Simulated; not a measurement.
## HfS2, response to strain

Consider HfS$_{2}$ in the CdI2 type structure (space group P-3m1, No. 164; layered, stacked along the Cartesian z axis).

```xyz
3
Lattice="3.6057 0.0000 0.0000 -1.8028 3.1226 0.0000 0.0000 0.0000 5.7676" Properties=species:S:1:pos:R:3 pbc="T T T"
Hf     0.0000     0.0000     0.0000
S      0.0000     2.0817     1.4564
S      1.8028     1.0409     4.3112
```

Cartesian axes are those of the cell as printed.

Strains are applied to the cell and any free atomic positions relax.

All numbers come from Kohn–Sham DFT with the PBE-D3(BJ) functional, run with PAW and 420 eV plane waves, scalar-relativistic without spin-orbit coupling.

Notes on the quantities. pressure: mean of the normal stresses, compression positive.

```
case                            band gap  shortest interatomic distance   pressure     gap character
------------------------------  --------  -----------------------------  ---------  ----------------
base                             0.85 eV                        2.541 Å   0.00 GPa                 –
uniaxial strain ε_xx = −3.00 %   0.63 eV                        2.522 Å   1.95 GPa  indirect, Γ → M₂
uniaxial strain ε_xx = −2.50 %   0.69 eV                        2.525 Å   1.60 GPa  indirect, Γ → M₂
uniaxial strain ε_xx = −2.00 %   0.73 eV                              …   1.26 GPa  indirect, Γ → M₂
uniaxial strain ε_xx = −1.50 %   0.76 eV                        2.531 Å   0.93 GPa  indirect, Γ → M₂
uniaxial strain ε_xx = −1.00 %   0.79 eV                              …   0.61 GPa  indirect, Γ → M₂
uniaxial strain ε_xx = −0.50 %   0.82 eV                        2.537 Å   0.30 GPa  indirect, Γ → M₂
uniaxial strain ε_xx = +1.00 %         …                        2.539 Å  -0.56 GPa  indirect, Γ → L₂
uniaxial strain ε_xx = +1.50 %   0.89 eV                        2.540 Å  -0.86 GPa  indirect, Γ → L₂
uniaxial strain ε_xx = +2.50 %         …                        2.539 Å  -1.39 GPa  indirect, Γ → L₂
```

### Question
What belongs in the blanks?

### Answer

- uniaxial strain ε_xx = −2.00 %, shortest interatomic distance: 2.528 Å
- uniaxial strain ε_xx = −1.00 %, shortest interatomic distance: 2.534 Å
- uniaxial strain ε_xx = +1.00 %, band gap: 0.88 eV
- uniaxial strain ε_xx = +2.50 %, band gap: 0.92 eV

Spin-orbit coupling, missing from the scalar runs, can matter with Hf. Stability against distortions was not tested. k-point labels follow each cell's own Brillouin zone.
